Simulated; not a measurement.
A structure of PbI2 on PbI2 (PbI2 octahedral (1T); facing atoms over hollows or bridges) off equilibrium:

```xyz
6
Lattice="4.5500 0.0000 0.0000 -2.2750 3.9404 0.0000 0.0000 0.0000 28.7800" Properties=species:S:1:pos:R:3 pbc="T T T"
I      2.2750     1.3135     9.0000
Pb     0.0000     0.0000    10.8700
I      0.0000     2.6270    12.7400
I     -0.3792     1.9702    16.0400
Pb     1.8958     0.6567    17.9100
I      1.8959     3.2837    19.7800
```

Level of theory: PBE+D3(BJ) (plane waves to 420 eV, PAW). Spin–orbit coupling is left out. Its k-point mesh 9×9×1, Fermi–Dirac width 0.01 eV. A dipole correction is on.

Problem. What forces act on the atoms (eV/Å, in the order given)?

Solution. 
| atom | Fx | Fy | Fz |
|---|---|---|---|
| I1 | 0.010 | 0.013 | -0.121 |
| Pb2 | -0.013 | -0.013 | -0.055 |
| I3 | 0.097 | 0.161 | -0.478 |
| I4 | -0.097 | -0.161 | 0.478 |
| Pb5 | 0.013 | 0.013 | 0.056 |
| I6 | -0.010 | -0.013 | 0.121 |
